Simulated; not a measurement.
Data:

```
CELL_PARAMETERS angstrom
      3.87397     0.00000     0.00000
      0.00000     5.47862     0.00000
      0.00000     0.00000    20.81095
ATOMIC_POSITIONS crystal
  P  0.75000 0.00078 0.35172
  Al 0.25000 0.20198 0.38221
  P  0.25000 0.52284 0.45556
  Al 0.75000 0.77441 0.44796
  P  0.75000 0.02284 0.54444
  Al 0.25000 0.27441 0.55204
  P  0.25000 0.50078 0.64828
  Al 0.75000 0.70198 0.61779
```

No spin polarisation.

Computed with Kohn–Sham DFT with the r2SCAN functional, run with PAW and 500 eV plane waves, without spin-orbit coupling. Γ-centred 9×6×1 mesh, Fermi–Dirac width 0.05 eV. The cell is a slab with vacuum along z.

Problem. Predict the gap character.

Solution. Indirect, Γ → k = (0.444, 0, 0) in the run's primitive reciprocal basis.

Problem. Estimate the valence-band top at Γ (three highest levels, from the VBM).

Solution. 0.00, -0.23, -0.40 eV.

Problem. What is the computed band gap?

Solution. 1.78 eV.

Problem. Estimate the smallest direct gap.

Solution. 2.12 eV.

Whether these cells are dynamically stable was not tested. The cell was made from AlP in the zinc blende structure (space group F-43m, No. 216) by this change: a free-standing slab of 4 layers (8 atoms, 2 a layer) is cut normal to [110], with 15 Å of vacuum and the in-plane cell held at bulk.
